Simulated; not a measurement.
**How far PBE and r2SCAN part for CdSe, uniaxial strain ε_xx = +0.28 %**

Consider CdSe in the zinc blende structure (space group F-43m, No. 216; a = 6.1964 Å). Axes: x, y, z lie along the cube axes.

(Cell as relaxed with PBE.)

Levels (PAW, earlier PAW set): PBE (420 eV, spin-orbit coupling left out); r2SCAN (500 eV, without spin-orbit coupling).

Each level relaxes its own structure.

```tsv
base	PBE	r2SCAN
volume per atom	29.74 Å³	28.84 Å³
lattice parameter a	6.196 Å	6.133 Å
band gap	0.49 eV	1.03 eV
```

Modification: the cell is stretched by 0.28 % along x with no lateral relaxation; the atoms relax in the strained cell.

| quantity | PBE | r2SCAN |
|---|---|---|
| shortest interatomic distance | 2.686 Å | 2.658 Å |
| shift of the gap caused by the change | -0.01 eV | -0.01 eV |
| electron mass (principal values) | 0.052 mₑ (at Γ) | 0.092 mₑ (at Γ) |

PBE's shortest interatomic distance lies 0.0274 Å above r2SCAN's (1.0 %); the two agree on the shift of the gap caused by the change. Neither level is exact; r2SCAN is the comparison here, not a measurement.

Effective masses come from finite differences of ±0.01 Å⁻¹. One number stands for values within 4 % of each other. No phonon test of stability was made.
